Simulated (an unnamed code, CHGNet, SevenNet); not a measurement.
# Elastic constant C44 of tetragonal perovskite PbTiO3: levels of theory against measurement

Reference value: 69 GPa (measured, room temperature, not corrected to a static lattice; as tabulated in arXiv:0803.1729).

```
level (code)     value (GPa)  cell (Å³/atom)
---------------  -----------  --------------
CHGNet 0.3.0            23.9           14.49
SevenNet-0              28.2           14.26
LDA (unnamed code)      (withheld)           12.05
PBE (unnamed code)      (withheld)           14.10
PBEsol (unnamed code)         54.5           12.71
r²SCAN (unnamed code)         51.2           13.25
HSE06 (unnamed code)          43.0           13.59
```

**Question.** What belongs in the gaps?

**Answer.** 
- LDA (unnamed code), value (GPa): 61.7
- PBE (unnamed code), value (GPa): 32.7

Differences against the reference: CHGNet 0.3.0 -65 %, SevenNet-0 -59 %, LDA -10.6 %, PBE -53 %, PBEsol -21 %, r²SCAN -26 %, HSE06 -38 %.

Leaving aside CHGNet 0.3.0 (doubt noted below), SevenNet-0 (doubt noted below): Of the ranked levels LDA (-10.6 %) comes nearest. Among them PBE (-53 %) misses by most. All 5 levels lie below the reference. PBE's large miss goes with a cell stretched too far along the polar axis: c is 4.78 Å under PBE and 4.05 Å under LDA, and over all rows C44 falls as c grows.

The reference isn't brought to a static lattice, while the calculations are for one, so the differences are not the levels' errors alone. A static lattice is as a rule stiffer than a warm one, by over a tenth in soft solids.  Density-functional levels without +SOC have no spin–orbit coupling. CHGNet 0.3.0 and SevenNet-0, trained on PBE and PBE+U data, stretch the cell even further than PBE does (c of 5.01 and 4.84 Å). Each level is taken at its own relaxed cell. Cutoffs differ between the levels. The unnamed code's density-functional and Hartree–Fock values are scalar-relativistic unless marked +SOC, with PAW data made under PBE.

Machine-learned potentials (CHGNet 0.3.0, SevenNet-0) are trained on DFT data: a solid inside that data is no test of them.

Differences are worked out from the printed values.
